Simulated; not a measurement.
```xyz
48
Lattice="4.0484 0.0000 0.0000 -2.0242 3.5060 0.0000 0.0000 0.0000 79.4502" Properties=species:S:1:pos:R:3 pbc="T T T"
Al     0.0000     0.0000     0.0026
As     0.0000     0.0000     2.4906
Al     0.0000     4.6747     3.3164
As     0.0000     4.6747     5.7962
Al     0.0000     2.3373     6.6233
As     0.0000     2.3373     9.1039
Al     0.0000     0.0000     9.9314
As     0.0000     0.0000    12.4120
Al     0.0000     4.6747    13.2395
As     0.0000     4.6747    15.7201
Al     0.0000     2.3373    16.5473
As     0.0000     2.3373    19.0270
Al     0.0000     0.0000    19.8605
As     0.0000     0.0000    22.3487
Al     0.0000     2.3373    23.1740
As     0.0000     2.3373    25.6528
Al     0.0000     4.6747    26.4860
As     0.0000     4.6747    28.9740
Al     0.0000     2.3373    29.7998
As     0.0000     2.3373    32.2796
Al     0.0000     0.0000    33.1067
As     0.0000     0.0000    35.5873
Al     0.0000     4.6747    36.4148
As     0.0000     4.6747    38.8954
Al     0.0000     2.3373    39.7229
As     0.0000     2.3373    42.2036
Al     0.0000     0.0000    43.0307
As     0.0000     0.0000    45.5104
Al     0.0000     4.6747    46.3439
As     0.0000     4.6747    48.8321
Al     0.0000     0.0000    49.6574
As     0.0000     0.0000    52.1362
Al     0.0000     2.3373    52.9694
As     0.0000     2.3373    55.4574
Al     0.0000     0.0000    56.2832
As     0.0000     0.0000    58.7630
Al     0.0000     4.6747    59.5901
As     0.0000     4.6747    62.0707
Al     0.0000     2.3373    62.8982
As     0.0000     2.3373    65.3788
Al     0.0000     0.0000    66.2063
As     0.0000     0.0000    68.6870
Al     0.0000     4.6747    69.5141
As     0.0000     4.6747    71.9938
Al     0.0000     2.3373    72.8273
As     0.0000     2.3373    75.3155
Al     0.0000     4.6747    76.1409
As     0.0000     4.6747    78.6196
```

Method: PBE (plane waves to 420 eV, PAW). Spin–orbit coupling is left out; PBE gaps are too small against experiment. Its k-point mesh 9×9×1, Fermi–Dirac width 0.01 eV.

Task: Which polytype is this, and how does it compare with the cubic form?

Result: AlAs 24R (hccccchc), stacking ACBACBABCBACBACABACBACBC, hexagonality 25 %, space group R3m (a stacking that need not occur in nature); +1.2 meV/atom against 3C, layer spacing over a = 0.8177 (ideal 0.8165).
